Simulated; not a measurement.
Effect of biaxial strain +0.45 %, plane normal [111], relaxed out of plane on Pt

Take Pt in the fcc (Cu type) structure (space group Fm-3m, No. 225; a = 3.972 Å; relaxed with 0.1 eV smearing) as the base. Axes: x, y, z lie along the cube axes.

It is then changed as follows: biaxial strain +0.45 %, plane normal [111], relaxed out of plane (Cartesian); in-plane vectors clamped, the third vector and the atoms free.

Calculations: PBE, no spin-orbit coupling. Settings: 28×28×28 k-points, 0.1 eV Fermi–Dirac smearing.

- Volume per atom: 15.73 Å³ (base 15.67 Å³)
- Space group: R-3m (No. 166) (base Fm-3m (No. 225))
- Shortest interatomic distance: 5.297 bohr (base 5.308 bohr)
- Energy relative to the base (free energy F): +0.6 meV/atom
- Pressure (mean of the normal stresses, compression positive): -0.9 GPa (base 0.0 GPa)
- Band gap: zero (base zero)
- Out-of-plane strain: -0.52 %
- Mean in-plane stress (compression positive): -1.4 GPa

Stability against distortions was not tested. All final runs are without spin polarisation.
